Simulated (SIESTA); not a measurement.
# Input and output of a self-consistent single point for Sr3SbN (Pm-3m, 5 atoms in the cell) (SIESTA)

Method of the run: GGA PBEsol, numerical atomic orbitals DZP, PseudoDojo PBEsol standard norm-conserving potentials (rewritten from UPF to PSML) (SIESTA).

Input:

```
# files in the folder: Sr.psml Sb.psml N.psml (PseudoDojo PBEsol standard)
SystemName  Sr3SbN
SystemLabel Sr3SbN

NumberOfAtoms                5
NumberOfSpecies              3
%block ChemicalSpeciesLabel
  1 38 Sr
  2 51 Sb
  3 7 N
%endblock ChemicalSpeciesLabel
LatticeConstant              5.194970 Ang
%block LatticeVectors
     1.000000000    0.000000000    0.000000000
     0.000000000    1.000000000    0.000000000
     0.000000000    0.000000000    1.000000000
%endblock LatticeVectors
AtomicCoordinatesFormat      Fractional
%block AtomicCoordinatesAndAtomicSpecies
     0.000000000    0.500000000    0.500000000  1
     0.500000000    0.000000000    0.500000000  1
     0.500000000    0.500000000    0.000000000  1
     0.000000000    0.000000000    0.000000000  2
     0.500000000    0.500000000    0.500000000  3
%endblock AtomicCoordinatesAndAtomicSpecies

XC.functional                GGA
XC.authors                   PBEsol
PAO.BasisSize                DZP
PAO.EnergyShift              0.01 Ry
MeshCutoff                   350 Ry
%block kgrid.MonkhorstPack
    5   0   0  0.0
    0   5   0  0.0
    0   0   5  0.0
%endblock kgrid.MonkhorstPack
OccupationFunction           FD
ElectronicTemperature        20.0 meV

MaxSCFIterations             150
SCF.Mixer.Method             Broyden
SCF.Mixer.Weight             0.1
SCF.Mixer.History            8
SCF.DM.Tolerance             1.0E-05
Diag.ParallelOverK           true
WriteForces                  true
Charge.Mulliken              end
```

Output, abridged:

```
reinit: Reading from file input.fdf

reinit: System Name: Sr3SbN
reinit: System Label: Sr3SbN

coor:   Atomic-coordinates input format  =     Fractional

siesta: Atomic coordinates (Bohr) and species
siesta:      0.00000   4.90854   4.90854  1        1
siesta:      4.90854   0.00000   4.90854  1        2
siesta:      4.90854   4.90854   0.00000  1        3
siesta:      0.00000   0.00000   0.00000  2        4
siesta:      4.90854   4.90854   4.90854  3        5

siesta: System type = bulk

initatomlists: Number of atoms, orbitals, and projectors:      5    58    94

siesta: ******************** Simulation parameters ****************************
redata: Spin configuration                          = none
redata: Time-Reversal Symmetry                      = T
redata: Number of Atomic Species                    =        3
redata: Mesh Cutoff                                 =   350.0000 Ry
redata: Net charge of the system                    =     0.0000 |e|
redata: Min. number of SCF Iter                     =        0
redata: Max. number of SCF Iter                     =      150
redata: SCF convergence failure will abort job
redata: SCF mix quantity                            = Hamiltonian
redata: Mix DM or H after convergence               =   F
redata: Recompute H after scf cycle                 =   F
redata: Mix DM in first SCF step                    =   T
redata: No kicks to SCF
redata: DM Mixing Weight for Kicks                  =     0.5000
redata: Require Harris convergence for SCF          =   F
redata: Harris energy tolerance for SCF             =     0.000100 eV
redata: Require DM convergence for SCF              =   T
redata: DM tolerance for SCF                        =     0.000010
redata: Require EDM convergence for SCF             =   F
redata: EDM tolerance for SCF                       =     0.001000 eV
redata: Require H convergence for SCF               =   T
   [... lines left out ...]
diag: Parallel distribution                         =     1 x     1
diag: Used triangular part                          = Lower
diag: Absolute tolerance                            =  0.100E-15
diag: Orthogonalization factor                      =  0.100E-05
diag: Memory factor                                 =  1.0000

superc: Internal auxiliary supercell:     5 x     5 x     5  =     125
superc: Number of atoms, orbitals, and projectors:    625   7250  11750

                        Single-point calculation

superc: Internal auxiliary supercell:     5 x     5 x     5  =     125
superc: Number of atoms, orbitals, and projectors:    625   7250  11750

outcell: Unit cell vectors (Ang):
        5.194970    0.000000    0.000000
        0.000000    5.194970    0.000000
        0.000000    0.000000    5.194970

outcell: Cell vector modules (Ang)   :    5.194970    5.194970    5.194970
outcell: Cell angles (23,13,12) (deg):     90.0000     90.0000     90.0000
outcell: Cell volume (Ang**3)        :    140.2004
new_DM -- step:     1
Initializing Density Matrix...

Attempting to read DM from file... Failed...
DM filled with atomic data:

InitMesh: MESH = 60 x 60 x 60 = 216000
InitMesh: Mesh cutoff (required, used) =   350.000   368.671 Ry

stepf: Fermi-Dirac step function
        iscf     Eharris(eV)        E_KS(eV)     FreeEng(eV)     dDmax    Ef(eV) dHmax(eV)
   scf:    1    -5492.281075    -5529.981230    -5529.981230  1.576700 -4.457842 20.584112
   scf:    2    -5539.881754    -5535.285572    -5535.285572  0.196144 -4.164391 14.051465
   scf:    3    -5537.595244    -5539.772732    -5539.772733  0.330567 -3.729278  4.384866
   scf:    4    -5540.499077    -5540.210255    -5540.210255  0.072347 -3.888941  1.770730
   scf:    5    -5538.637984    -5539.852069    -5539.852069  0.132457 -4.303556  4.506168
   scf:    6    -5540.629226    -5540.338889    -5540.338889  0.080972 -3.993210  1.427724
   [... 3 lines left out ...]
   scf:   10    -5540.396719    -5540.396368    -5540.396368  0.004978 -3.927317  0.048708
   scf:   11    -5540.396452    -5540.396434    -5540.396434  0.002838 -3.922368  0.001282
   scf:   12    -5540.396434    -5540.396434    -5540.396434  0.000194 -3.922091  0.000464
   scf:   13    -5540.396434    -5540.396434    -5540.396434  0.000029 -3.922037  0.000324
   scf:   14    -5540.396434    -5540.396434    -5540.396434  0.000009 -3.922010  0.000280
SCF Convergence by DM+H criterion
max |DM_out - DM_in|         :     0.0000086336
max |H_out - H_in|      (eV) :     0.0002804198
SCF cycle converged after 14 iterations

Using DM_out to compute the final energy and forces

siesta: E_KS(eV) =            -5540.3964

siesta: E_KS - E_eggbox =     -5540.3964

siesta: Atomic forces (eV/Ang):
     1   -0.000000   -0.000000   -0.000000
     2    0.000000   -0.000000   -0.000000
     3   -0.000000   -0.000000   -0.000000
     4    0.000000    0.000000    0.000000
     5   -0.000000    0.000000    0.000000
   Tot    0.000000    0.000000   -0.000000
   Max    0.000000
   Res    0.000000    sqrt( Sum f_i^2 / 3N )
   Max    0.000000    constrained

Stress tensor Voigt[x,y,z,yz,xz,xy] (kbar):      -24.48      -24.48      -24.48        0.00        0.00        0.00
(Free)E + p*V (eV/cell)    -5538.2545
Target enthalpy (eV/cell)    -5540.3964

siesta: Program's energy decomposition (eV):
siesta: Ebs     =     -1100.805815
siesta: Eions   =      7654.084470
siesta: Ena     =      1965.480142
siesta: Ekin    =      2375.639239
siesta: Enl     =      -897.164072
siesta: Eso     =         0.000000
siesta: Edftu   =         0.000000
siesta: DEna    =        38.224950
siesta: DUscf   =         3.001774
siesta: DUext   =         0.000000
siesta: Ex      =     -1271.941672
siesta: Ec      =       -99.552325
siesta: Exc     =     -1371.493997
siesta: Eharris =     -5540.396434
siesta: Etot    =     -5540.396434
siesta: FreeEng =     -5540.396434

siesta: Stress tensor (static) (eV/Ang**3):
siesta:    -0.015277    0.000000    0.000000
siesta:     0.000000   -0.015277    0.000000
siesta:     0.000000    0.000000   -0.015277

siesta: Cell volume =        140.200361 Ang**3

siesta: Pressure (static):
siesta:                Solid            Molecule  Units
siesta:           0.00016639          0.00016639  Ry/Bohr**3
siesta:           0.01527747          0.01527747  eV/Ang**3
siesta:          24.47720631         24.47720631  kBar

mulliken: Atomic and Orbital Populations:

Species: Sr
Atom  Qatom  Qorb
               4s      5s      5s      4py     4pz     4px     5py     5pz
               5px
   1  9.294   1.936   0.637  -0.035   1.998   1.998   1.982   0.236   0.236
              0.305
   2  9.294   1.936   0.637  -0.035   1.982   1.998   1.998   0.305   0.236
              0.236
   3  9.294   1.936   0.637  -0.035   1.998   1.982   1.998   0.236   0.305
              0.236

Species: Sb
Atom  Qatom  Qorb
               5s      5s      5py     5pz     5px     5py     5pz     5px
               4dxy    4dyz    4dz2    4dxz    4dx2-y2 5dxy    5dyz    5dz2
               5dxz    5dx2-y2
   4 15.888   1.575   0.073   1.716   1.716   1.716  -0.326  -0.326  -0.326
              2.004   2.004   2.005   2.004   2.005   0.011   0.011   0.008

              0.011   0.008

Species: N
Atom  Qatom  Qorb
               2s      2s      2py     2pz     2px     2py     2pz     2px
               3Pdxy   3Pdyz   3Pdz2   3Pdxz   3Pdx2-y2
   5  6.229   1.750  -0.063   1.988   1.988   1.988  -0.481  -0.481  -0.481
              0.002   0.002   0.009   0.002   0.009

mulliken: Qtot =       50.000

Mulliken Atomic Populations:
Atom #   charge [q] valence [e]  Species
     1     0.705773    9.294227  Sr
     2     0.705773    9.294227  Sr
     3     0.705773    9.294227  Sr
     4    -0.887976   15.887976  Sb
     5    -1.229343    6.229343  N
 Total     0.000000
```

The run converged in 14 iterations.

The starting cell comes from a database of computed structures (which also holds hypothetical and non-ambient phases and stackings), without a prior relaxation at this level. Values carry the incompleteness of an atom-centred basis.
